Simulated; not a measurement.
The reference is GaN in the zinc blende structure (space group F-43m, No. 216).

```yaml
crystal:
  lattice:
    - [0.00000, 2.27425, 2.27425]
    - [2.27425, 0.00000, 2.27425]
    - [2.27425, 2.27425, 0.00000]
  atoms:
    - { symbol: Ga, position: [0.00000, 0.00000, 0.00000] }
    - { symbol: N, position: [0.25000, 0.25000, 0.25000] }
```

Cartesian axes are those of the cell as printed.

Calculations: PBE, PAW, 420 eV (without spin-orbit coupling).

Perturbation: uniaxial strain ε_zz = +1.00 %, all other strain components held at zero, atoms relaxed at fixed cell.

### Question
Predict the stress tensor and what it implies for the stiffness.

### Answer
Stress of the strained cell less that of the base (GPa, compression positive):
```
  -1.26    0.00    0.00
   0.00   -1.26    0.00
   0.00    0.00   -2.51
```

Then −Δσ_ii/ε with ε = 0.0100 gives relaxed-ion elastic constants: C33 ≈ 251 GPa, C13 ≈ 126 GPa and C23 ≈ 126 GPa.

Whether these cells are dynamically stable was not tested. This is not the structure that GaN has at room temperature and ambient pressure.
